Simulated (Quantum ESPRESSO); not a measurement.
Refining one setting for Ba3Si2Al2 (Immm, 7 atoms in the cell)

```xyz
7
Lattice="-2.1020 2.5405 9.7850 2.1020 -2.5405 9.7850 2.1020 2.5405 -9.7850" Properties=species:S:1:pos:R:3 pbc="T T T"
Ba     2.1020     0.0000     0.0000
Si     0.0000     0.0000    12.3976
Si     0.0000     0.0000     7.1724
Al     0.0000     2.5405     1.2584
Al     2.1020     0.0000     8.5266
Ba     0.0000     0.0000    15.9495
Ba     0.0000     0.0000     3.6204
```

Level of theory: PBEsol, GBRV 1.5 ultrasoft (PBESOL) pseudopotentials (plane waves; Quantum ESPRESSO).

The starting cell comes from a database of published, mostly measured structures (it also holds non-ambient and calculated ones), without a prior relaxation at this level.

Held fixed: ecutwfc = 40 Ry; ecutrho = 200 Ry; occupations = smearing; smearing = fd; degauss = 0.0073499 Ry; potentials = {Ba: ba_pbesol_v1.uspp.F.UPF, Si: si_pbesol_v1.uspp.F.UPF, Al: al_pbesol_v1.uspp.F.UPF}; conv_thr = 1e-09 Ry.

ΔF is the free energy per atom less that of the last row (automatic 5 5 5 0 0 0).

The series runs over K_POINTS = automatic 1 1 1 0 0 0; automatic 2 2 2 0 0 0; automatic 3 3 3 0 0 0; automatic 4 4 4 0 0 0; automatic 5 5 5 0 0 0.

### Question
From which setting on does the pressure stay within 0.5 GPa of the last one?

### Answer
From K_POINTS = automatic 3 3 3 0 0 0 on; the one before it is off by 1.2 GPa. The value it settles on is 0.7 GPa at this level of theory and with the other settings as held.

| K_POINTS | ΔF (meV/atom) | pressure (GPa) | largest force (eV/Å) | k-points | plane waves |
|---|---|---|---|---|---|
| automatic 1 1 1 0 0 0 | 800.7 | 2.19 | 3.014 | 1 | 6019 |
| automatic 2 2 2 0 0 0 | 25.9 | -0.54 | 0.738 | 5 | 6034 |
| automatic 3 3 3 0 0 0 | 24.3 | 0.57 | 0.296 | 8 | 6044 |
| automatic 4 4 4 0 0 0 | 9.4 | 0.74 | 0.409 | 18 | 6040 |
| automatic 5 5 5 0 0 0 | 0.00 | 0.66 | 0.394 | 27 | 6055 |
